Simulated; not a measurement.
## metastable zinc-blende InN: the defect P on the N site

All values below come from PBE, PAW (plane waves to 420 eV). Cell and caveats: 64-site cell; 2×2×2 shifted k-points; start: the N site; no spin–orbit coupling; finite-size errors of tenths of an eV.

Neighbours after relaxation, in Å: of the P atom: In 2.45, In 2.45, In 2.45, In 2.45.

```
charge         moment (μB)  largest move off a lattice site (Å)
------  ------------------  -----------------------------------
0       not spin-polarised                                 0.26
```
